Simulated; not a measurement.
Base system: MgSe in the rock salt structure (space group Fm-3m, No. 225; a = 5.391 Å).

Computed with LDA, spin-orbit coupling left out.

For the base:

| Item | Result |
|---|---|
| Valley order | X along ⟨100⟩ 1.72 eV; Γ 2.60 eV |
| Density | 4.38 g/cm³ |

Modification: a hydrostatic pressure of 4.5 GPa.

Question: Predict the new valley order.

Answer: The valley order (the lowest conduction-band minima on the path, energy above the VBM, named in the base's zone) changes from X along ⟨100⟩ 1.72 eV; Γ 2.60 eV to X along ⟨100⟩ 1.81 eV; Γ 3.02 eV.

Question: What happens to the density?

Answer: The density goes up by 0.26 g/cm³ to 4.64 g/cm³.

The levels and masses belong to the bands next to the band gap. Load acts through the strain it causes; cell and atoms are relaxed under it. No phonon test of stability was made.
